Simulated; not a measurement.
Subject: the energy of the planar defects of cell A: its excess over the perfect crystal divided by two times its cross-section, so a mean of the two. Reaction: 40 Ir (fcc) → cell A.

Cell A: a periodic cell of Ir (fcc, Fm-3m) with two planar defects parallel to (210), composition Ir40, 16.8 Å² in cross-section and 35.5 Å long, its in-plane vectors held at the host's; spin state with PBE: run without spin, k-point mesh 10×8×1.
```xyz
40
Lattice="3.8718 0.0000 0.0000 1.9359 4.3288 0.0000 0.0000 0.0000 35.5461" Properties=species:S:1:pos:R:3 pbc="T T T"
Ir     3.8554     1.0488     0.8405
Ir     1.9316     0.2291     2.5163
Ir     3.8999     3.6810    -0.0349
Ir     1.9399     2.8125     1.6153
Ir     1.9272     3.6833     4.2384
Ir     3.8690     2.8155     5.9777
Ir     3.8809     1.9556     3.3851
Ir     1.9367     1.0899     5.1263
Ir     1.9364     1.9468     7.7108
Ir     3.8748     1.0851     9.4473
Ir     3.8687     0.2135     6.8341
Ir     3.8712     3.6806     8.5707
Ir     1.9351     0.2087    11.1551
Ir     1.9267     3.6718    12.8964
Ir     1.9386     2.8119    10.3038
Ir     3.8805     1.9440    12.0431
Ir     3.8677     2.8149    14.6662
Ir     1.9077     1.9464    16.3164
Ir     1.9401     1.0695    13.7652
Ir     3.8881     0.2498    15.4410
Ir     2.8875     3.2132    33.2141
Ir     4.8354     2.3935    31.5382
Ir     0.9961     1.5166    34.0894
Ir     2.9078     0.6481    32.4392
Ir     2.8951     1.5190    29.8162
Ir     0.9652     0.6511    28.0768
Ir     2.9130     4.1200    30.6694
Ir     4.8405     3.2543    28.9282
Ir     4.8402     4.1112    26.3437
Ir     2.9069     3.2495    24.6072
Ir     2.9008     2.3779    27.2204
Ir     0.9674     1.5162    25.4839
Ir     4.8389     2.3731    22.8994
Ir     2.8946     1.5074    21.1582
Ir     2.9066     0.6475    23.7508
Ir     2.9125     4.1084    22.0114
Ir     0.9639     0.6505    19.3884
Ir     4.8115     4.1108    17.7382
Ir     4.8439     3.2339    20.2894
Ir     2.9202     2.4142    18.6135
```

Reference: Ir (fcc, Fm-3m), 1 atom in the cell, the relaxed perfect crystal repeated, atoms not moved again; spin state with PBE: run without spin, k-point mesh 10×8×41 on the run's own vectors.

Computed with an electronic-structure code (plane waves, PAW), the program's default PAW set, cutoff 420 eV, 500 eV for r2SCAN. The structures are at rest with PBE, within the held lattices; other levels are single points on them. Neutral cells; Fermi-Dirac smearing of at most 0.10 eV in the solids, energies taken to zero width. The lattices are those relaxed with PBE, so at other levels the solids can be strained, which adds to the spread. Larger cells are relaxed from a start prepared with the learned potential CHGNet, on a coarser mesh till forces fall under 0.03 eV/Å, which some starts already meet. A dispersion term (D3(BJ), or D4 for r2SCAN) was computed beside these levels and is taken off wherever the name lacks it. No zero-point or thermal terms. No structure search was made; lower ones may exist. Spin-orbit coupling is left out. No correction for cell size. The meshes may leave some tens of mJ/m² unsettled. Cell A has symmetry P2₁/c within 0.02 Å and got no random move, so less symmetric positions, which may lie lower, weren't tried. Values are rounded to 10 mJ/m².

Task: Give the value at the level PBE.

Result: 1760 mJ/m², for 40 Ir (fcc) → cell A.

Task: What do the other levels give, and how wide is the spread?

Result: 
```json
[
 {"Functional": "r2SCAN", "value (mJ/m²)": "1840", "less PBE": "80"}
]
```

The levels shown span only 80 mJ/m², too little to tell them apart.

The program is a code for electronic structure.
